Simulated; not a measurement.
Starting geometry of a relaxation of a model of amorphous Ge₁₂Sb₁₂Te₃₀C₆, as a machine-learned potential (CHGNet) left it. It is a model cell: composition and starting density were chosen by hand, and all elements were melted together.

```xyz
60
Lattice="12.1841 0.0000 0.0000 0.0000 12.1841 0.0000 0.0000 0.0000 12.1841" Properties=species:S:1:pos:R:3 pbc="T T T"
Ge     2.9397     9.9074     0.1283
Ge    10.8090     8.5659     5.3784
Ge     5.9363     5.9207     2.6159
Ge     4.4529     0.6578    10.1450
Ge     8.2951     4.8950     0.4158
Ge     0.8701    12.1305     4.5887
Ge     8.8903     6.0277     4.6666
Ge     3.9629    10.8351     7.3488
Ge     5.5963     3.6519    11.0051
Ge     8.1086     7.6685     2.3317
Ge     6.3558     2.6453     3.1006
Ge     8.2085     8.5256     8.4393
Sb     6.1652     8.0163     5.4926
Sb    10.6406     0.3294     7.7751
Sb    11.2110     3.4909    10.3822
Sb     8.2405     0.9727     4.4949
Sb     6.1858     7.5401    11.5227
Sb     1.5779     7.7752     8.8024
Sb    11.8381    10.3241    11.5606
Sb     5.6627     1.8611     7.7489
Sb     8.7529    11.6745     1.4524
Sb     3.2987     3.0184     3.9841
Sb     2.6733     3.6639     9.1452
Sb    12.0884     4.0729     6.0431
Te     6.5402    10.8972     4.9347
Te     9.2594     9.1713     0.0383
Te     1.5708     3.4023    11.8863
Te     6.3759     0.2401    12.0277
Te     1.0354     1.3345     7.1991
Te     2.8363     4.7605     6.2771
Te     3.8761     7.5399     3.5373
Te     8.9782     3.1152     2.3910
Te     5.8827     3.8667     5.5550
Te    10.3632    10.9139     3.9823
Te     8.2156    11.2289     8.8382
Te     4.3713     1.1861     1.8944
Te     4.0117     6.2038     9.1935
Te     3.9716     4.6974     0.7457
Te    11.5635     5.7500     8.4977
Te     5.2479     9.2581     1.4755
Te     8.2408     3.0980    10.2959
Te     0.4722     2.4515     3.4697
Te    11.6706     9.6657     7.7290
Te     1.3211     7.7331    11.8359
Te     2.3275     8.6765     6.1245
Te     9.4527     2.7071     6.5358
Te     2.0115    11.7601    10.4176
Te     7.6282     6.0402     9.2793
Te     5.6994     9.4546     9.2514
Te    11.7303     6.4341     4.0395
Te     1.1347    10.5707     2.0658
Te    10.7685     5.7529     0.0885
Te     3.7312    12.1448     4.8641
Te    10.7383     0.9013    12.0026
C      7.1717     6.4235     1.0178
C      8.0938     8.1213     6.5347
C      4.8584    12.1647     8.3676
C      9.1824     7.5961     5.8547
C      4.5952     2.6388     9.6278
C      7.2140     6.7902     3.9242
```

Method: PBE-D3(BJ), scalar-relativistic without spin-orbit coupling, PAW (unnamed code default set, large-core Te) (plane waves to 420 eV). Sampling: one k-point at (1/4, 1/4, 1/4); Fermi-Dirac width 0.05 eV; no spin polarisation. The cell may change its volume and shape.

Cut-offs for bonds: Ge-Ge 2.85 Å, Ge-Sb 3.11 Å, Ge-Te 3.18 Å, Ge-C 2.30 Å, Sb-Sb 3.34 Å, Sb-Te 3.42 Å, Sb-C 2.50 Å, Te-Te 3.31 Å, Te-C 2.57 Å, C-C 1.58 Å.

Task: What does the relaxation do?

Result: The energy falls by 195 meV/atom in 73 steps, and the largest force component goes from 2.36 to 0.020 eV/Å. Self-consistency was reached. The volume changes by -5.8 %, to 1703.9 Å³ (the energy change holds a step of up to some meV/atom where a fresh plane-wave basis is taken at the new cell). Stress components of up to 0.0 GPa stay. Mean coordination at one set of cut-offs (metal atoms count anions alone where O, N, F or Cl are present): Ge 4.08 to 4.25, Sb 4.58 to 4.75, Te 3.23 to 3.17, C 3.50 to 3.50. A later run seeded with moments lost them.

Task: Which 12 atoms move most, and how (Å, apart from the cell's own change and a common shift)?

Result: 
```tsv
atom	dx	dy	dz
Ge1	1.04	1.10	2.72
Sb19	-1.29	-1.18	1.76
Sb16	1.12	-0.17	1.39
Sb14	0.70	-0.19	1.62
Sb15	-1.27	0.80	-0.69
Te38	-1.38	0.34	-0.56
Te28	-0.79	-0.90	-0.80
Te43	-0.48	-0.41	1.29
Te29	-1.13	-0.24	-0.80
Te27	-0.63	-0.07	-1.25
Te46	-0.42	1.22	0.01
Te26	-0.86	0.35	-0.77
```
